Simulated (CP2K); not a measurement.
# A short convergence ladder for P (Cm, 4 atoms in the cell)

```
P
1.0
    5.46767     0.00000     0.00000
   -4.47576     3.14053     0.00000
    0.00000     0.00000     4.35810
P
4
Direct
  0.10170   0.89830   0.93087
  0.39830   0.60170   0.41940
  0.60170   0.39830   0.58060
  0.89830   0.10170   0.08060
```

Base method: PBE, GPW, DZVP-MOLOPT-SR-GTH basis, GTH-PBE potentials (GTH_POTENTIALS) (CP2K).

Base settings: CUTOFF = 400 Ry; REL_CUTOFF = 40 Ry; SMEAR/METHOD = FERMI_DIRAC; ELECTRONIC_TEMPERATURE = 580.23 K; KPOINTS/SCHEME = MONKHORST-PACK 3 3 2; GAMMA_CENTERED = T; XC_FUNCTIONAL = PBE; P/BASIS_SET = DZVP-MOLOPT-SR-GTH; P/POTENTIAL = GTH-PBE-q5; METHOD = GPW.

**The setting rel cutoff**

The second cell is the first with its lattice scaled by 0.98.

The mesh stays at the base's, so the ladder's end is converged at best in this setting alone.

Only quantities that move along the ladder and can be compared are tabulated; the gap is left out on so coarse a mesh.

| REL_CUTOFF | free energy less the last step's (meV/atom) | energy of the compressed cell less the first (meV/atom) | pressure (GPa) | largest difference of a force vector from the last step's (eV/Å) |
|---|---|---|---|---|
| 20 Ry | -8.67 | 46.45 | 4.32 | 0.013 |
| 30 Ry | -0.04 | 46.58 | 3.99 | 0.000 |
| 40 Ry | 0.00 | 46.76 | 3.99 | 0.000 |
| 50 Ry | 0.00 | 46.76 | 3.99 | 0.000 |
| 60 Ry | 0.00 | 46.76 | 3.99 | 0.000 |
| 80 Ry | 0.00 | 46.76 | 3.99 | 0.000 |
| 100 Ry | 0.00 | 46.76 | 3.99 | 0.000 |

Coarsest REL_CUTOFF that holds the forces within 0.005 eV/Å of the last step, with all finer ones: 30 Ry; the step before is off by 0.013 eV/Å.

Coarsest REL_CUTOFF that holds the free energy within 5 meV/atom of the last step, with all finer ones: 30 Ry; the step before is off by 8.7 meV/atom.

Coarsest REL_CUTOFF that holds the energy of the compressed cell less the first within 0.2 meV/atom of the last step, with all finer ones: 30 Ry; the step before is off by 0.31 meV/atom.

The energy difference between the two cells stays within 1 meV/atom of the last step's from 20 Ry on, the total only from 30 Ry on: much of the error is common to both cells and cancels.

On the base run: the starting cell has typed, rounded lattice constants, without a prior relaxation at this level. Its lattice was rescaled by up to half a per cent. One atom was moved a little off its site on purpose. Values carry the incompleteness of an atom-centred basis. In the base run, with a pressure of about 4 GPa the cell is away from its equilibrium volume at this level. The mesh is very coarse (it stands for a supercell whose shortest vector is 9 Å): a converged loop gives no converged values here.

Left out of this page: 1 run of the series unsound by tests on forces, stress, charge or solver warnings.
